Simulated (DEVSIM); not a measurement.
Structure: abrupt InP n-p junction, at 250 K.

| layer (left to right) | material | thickness (μm) | Nd (cm⁻³) | Na (cm⁻³) | τn (s) | τp (s) |
|---|---|---|---|---|---|---|
| 1 | InP | 12.0 | 1.5e16 | - | 7.7e-9 | 7.7e-9 |
| 2 | InP | 3.70 | - | 1.6e17 | 7.7e-9 | 7.7e-9 |

Left contact: ohmic. Right contact: ohmic. Voltage is applied to the left contact. Recombination: SRH at mid-gap, radiative. Mobility is constant in doping. Where it depends on doping, it is μmin + (μ − μmin)/(1 + (N/Nref)^α).

This is a model device: material constants are rounded textbook-type values typed into the input, and sizes, dopings and lifetimes were drawn at random. Values at 300 K; Nc and Nv go as T^1.5, mobilities as T to minus their exponent, the gap by Varshni's rule with the affinity fixed. The table also holds parameters that only a changed run uses.

| parameter | InP |
|---|---|
| gap (eV) | 1.344 |
| affinity (eV) | 4.38 |
| permittivity | 12.5 |
| Nc (cm⁻³) | 5.7e17 |
| Nv (cm⁻³) | 1.1e19 |
| μn (cm²/Vs) | 5200 |
| μp (cm²/Vs) | 170 |
| μn,min | 400 |
| μp,min | 10 |
| Nref,n | 3e17 |
| Nref,p | 4.9e17 |
| αn | 0.47 |
| αp | 0.62 |
| T exponent of μn | 2 |
| T exponent of μp | 2 |
| B (cm³/s) | 1.2e-10 |
| Cn (cm⁶/s) | 9e-31 |
| Cp (cm⁶/s) | 9e-31 |
| Varshni α (eV/K) | 0.000363 |
| Varshni β (K) | 162 |

DEVSIM, 1D drift-diffusion, Boltzmann statistics, complete ionisation; no tunnelling, impact ionisation, image-force lowering or self-heating.

Base results: dark forward voltage at 100 A/cm² (V) 1.150; largest field in the device at zero bias (V/cm) 68000; potential step across the device at zero bias (V) 1.202; dark forward voltage at 1 A/cm² (V) 1.039.

### Question
What follows from this one change: thickness of layer 2 3.7 → 18 μm?

### Answer
dark forward voltage at 100 A/cm² 1.150 → 1.182 V; largest field in the device at zero bias little changed (68000 V/cm); potential step across the device at zero bias little changed (1.202 V); dark forward voltage at 1 A/cm² 1.039 → 1.050 V.

### Question
What follows from this one change: doping Na of layer 2 1.6e+17 → 1.6e+18 cm^-3?

### Answer
dark forward voltage at 100 A/cm² 1.150 → 1.177 V; largest field in the device at zero bias 68000 → 86000 V/cm; potential step across the device at zero bias 1.202 → 1.252 V; dark forward voltage at 1 A/cm² 1.039 → 1.056 V.

### Question
What follows from this one change: doping-dependent mobility in place of the constant one?

### Answer
dark forward voltage at 100 A/cm² 1.150 → 1.162 V; largest field in the device at zero bias little changed (68000 V/cm); potential step across the device at zero bias little changed (1.202 V); dark forward voltage at 1 A/cm² 1.039 → 1.046 V.
